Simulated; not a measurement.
Periodic model of wurtzite AlN(10-10), 3 double layers (cell 9.3 x 10.0 Å; k mesh 1x1x1). Geometries come from PBE-D3(BJ) (plane waves to 420 eV, PAW). The slab states were run without spin polarisation. Static barriers from climbing-image NEB or a saddle search; ends from one prepared geometry each; convergence with cell size not tested. The saddle order is not shown.

Consider this step: C2H4 binds by two atoms to two surface sites (to an N site 1.8 Å from the first).

Q: The k mesh is made denser (doubled along each surface axis, or two more points from three on) for single points on the same geometries. What does that buy, and at what cost?

A: The barrier goes from 0.16 eV to 0.16 eV and the reaction energy from -0.83 eV to -0.83 eV, for roughly 2.7 times the cost of a single point.
